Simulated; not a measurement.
# Input and output of a self-consistent single point for GaSb (R3m, 2 atoms in the cell) (unnamed code)

Method: PBEsol, default PAW files made with PBE (plane waves; the unnamed code).

The input file:

Unnamed-code input:
```yaml
# GaSb
crystal:
  lattice:
    - [0.000000, 3.065250, 3.065250]
    - [3.065250, 0.000000, 3.065250]
    - [3.065250, 3.065250, 0.000000]
  atoms:
    - { symbol: Ga, position_ang: [0.028869, 0.028869, 0.028869] }
    - { symbol: Sb, position_ang: [1.532625, 1.532625, 1.532625] }
basis:
  ecutwfc: 30.9 Ry
kpoints:
  mp_grid:
    grid: [7, 7, 7]
hamiltonian:
  xc: pbesol
  pseudopotentials:
    kind: paw
scf:
  occupations:
    method: fermi_dirac
    width: 0.0015 Ry
output:
  forces: true
  eigenvalues: true
  stress: true
```

Log, with long lists cut:

```
WARN dft: RAYON_NUM_THREADS=1 ignored (pool sized by the plan → 1); use --threads N
Pseudopotentials: kind: paw
Pseudopotential: Ga, paw, valence charge 13
Pseudopotential: Sb, paw, valence charge 15
Crystal: 2 atoms, lattice volume = 57.601 Å³
Basis set: ecut = 420.4159175005146 eV, 1139 PW (Γ), exchange–correlation on 60×60×60 points (8 copies of the dense FFT grid, shifted against one another)
Bands: 18, of which v1, the nominal top of the filled ones, is band 14 counted from 1 (13 counted from 0)
Symmetry: 6 space group operations
Space group: R3m (ITA 160), of the structure as read, at distance tolerance 3.9e-5 Å
k-points: 44 of 343 (time reversal used)
PAW frozen core: Ga, regenerated for the run's functional, and the local potential with it
PAW frozen core: Sb, regenerated for the run's functional, and the local potential with it
Initial density: superposition of atomic densities (neutral atoms: chi_scale 0, normalization atom), corrected by the library's trained network
Initial wavefunctions: pseudopotential atomic-orbital guess
Eigensolver: davidson
Functional: x = pbesol(κ = 0.804, μ = 0.12345679012345678), c = pbesol(β = 0.046)
SCF iter   1: F=—  HF=-10151.511760 eV  |F-HF|=—  |Δ(HF+E_count)|=         —  Δρ=2.41e-3  dr2=4.37e-3  ethr=1.77e-3  ⟨swp⟩=6.1  Hψ=4091  notcnv=0
all-band conjugate gradients solve this SCF's bands
preconditioner: auto → none
SCF iter   2: F=—  HF=-10151.508852 eV  |F-HF|=—  |Δ(HF+E_count)|=   2.91e-3  Δρ=1.10e-3  dr2=5.23e-4  ethr=1.56e-5  ⟨swp⟩=2.0  Hψ=1703  notcnv=0
SCF iter   3: F=—  HF=-10151.509002 eV  |F-HF|=—  |Δ(HF+E_count)|=   1.51e-4  Δρ=2.78e-4  dr2=3.87e-5  ethr=1.87e-6  ⟨swp⟩=2.1  Hψ=1433  notcnv=0
SCF iter   4: F=—  HF=-10151.509002 eV  |F-HF|=—  |Δ(HF+E_count)|=   4.89e-7  Δρ=1.71e-4  dr2=1.11e-5  ethr=1.38e-7  ⟨swp⟩=3.0  Hψ=1405  notcnv=0
SCF iter   5: F=—  HF=-10151.509000 eV  |F-HF|=—  |Δ(HF+E_count)|=   1.74e-6  Δρ=3.50e-5  dr2=6.94e-7  ethr=3.96e-8  ⟨swp⟩=2.0  Hψ=1189  notcnv=0
SCF iter   6: F=-10151.509001 eV  HF=-10151.509001 eV  |F-HF|=7.15e-10  |Δ(HF+E_count)|=   3.19e-7  Δρ=7.03e-6  dr2=2.67e-8  ethr=3.57e-10  ⟨swp⟩=6.2  Hψ=3776  notcnv=0
SCF 1 converged in 6 iterations: F = -10151.509001 eV  dr2 = 2.67e-8
SCF converged after 6 iterations
Free energy (F): -10151.509001 eV
Harris-Foulkes:  -10151.509001 eV  (|F-HF|=7.15e-10)
Internal energy: -10151.508835 eV  (E = F + TS)
E sigma→0 (E₀):  -10151.508918 eV
Entropy (-TS):   -0.000166 eV (-0.083 meV/atom)
Fermi energy:    7.573865 eV
--- Per-component energies (eV) ---
  E_band       = -266.331042
  E_kinetic    = 323.442385
  E_local      = -3925.613465  (includes V_loc(G=0)·N_el)
  E_nonlocal   = 790.190157
  E_hartree    = 1803.215818
  E_xc         = -205.715779
  E_vxc        = -154.370410  (∫ρ·V_xc dr)
  E_paw        = -6449.658674  (= ΣΔE_a)
  E_vpaw       = -906.402208  (= ΣTr[D̂ρ^β])
  E_aug_tail   = -0.000139  (compensation charges beyond the density's cutoff)
  E_ewald      = -2488.563972
  E_core_change = 1.194835  (= ΣΔE_core)
  E_smearing   = -0.000166  (= −TS)
  E_closure    = -0.000000  (closes the sum)
  Σ components = -10151.509001   (vs F -10151.509001, Δ=0.00e0)
--- Forces (eV/Å), atoms counted from 1 ---
  atom   1  Ga    -0.23663657    -0.23663657    -0.23663657
  atom   2  Sb     0.23663624     0.23663624     0.23663624
  max |Σ_I F_I| component: 3.31e-7 eV/Å
--- Stress (GPa, compression-positive) ---
       -0.374661       0.587045       0.587045
        0.587045      -0.374661       0.587045
        0.587045       0.587045      -0.374661
  P = ⅓ Tr σ = -0.3747 GPa (-3.747 kbar)
  The stress holds the Pulay correction. Without it, at fixed plane waves, as pw.x and ABINIT print it: P = -0.4072 GPa
--- Band table (eV; the first three rows and the last of 44) ---
  k-point 0: bands = ["-21.2097", "-21.2002", "-21.2002", "-21.1822", "-21.1822", "-7.5091", "-7.5012", "-7.5012", "-7.4546", "-7.4546", "-3.9748", "7.3111", "7.4272", "7.5738", "7.5738", "10.1916", "10.1916", "10.3925"]
  k-point 1: bands = ["-21.2092", "-21.2000", "-21.1999", "-21.1821", "-21.1819", "-7.5102", "-7.5030", "-7.4991", "-7.4550", "-7.4549", "-3.7692", "5.1932", "7.0492", "7.2627", "8.4417", "10.5942", "10.7804", "11.0873"]
  k-point 2: bands = ["-21.2082", "-21.1994", "-21.1992", "-21.1819", "-21.1811", "-7.5209", "-7.4992", "-7.4949", "-7.4554", "-7.4548", "-3.1985", "2.9823", "6.5659", "6.7748", "8.0967", "11.0443", "11.3186", "13.1682"]
  k-point 43: bands = ["-21.2087", "-21.1970", "-21.1963", "-21.1824", "-21.1819", "-7.5368", "-7.4879", "-7.4864", "-7.4567", "-7.4557", "-2.1644", "1.0307", "5.0538", "6.1250", "9.0699", "11.1364", "11.8654", "14.4515"]
```

The run converged in 6 iterations.

The starting cell has typed, rounded lattice constants, without a prior relaxation at this level. Its lattice was rescaled by up to half a per cent. One atom was moved a little off its site on purpose. Spin-orbit coupling is off. The unnamed code's pressure includes its estimate of the finite-basis (Pulay) stress. The run gives no clean gap (levels at the Fermi energy touch, overlap or are partly filled at this smearing), which alone does not show that the compound is a metal.
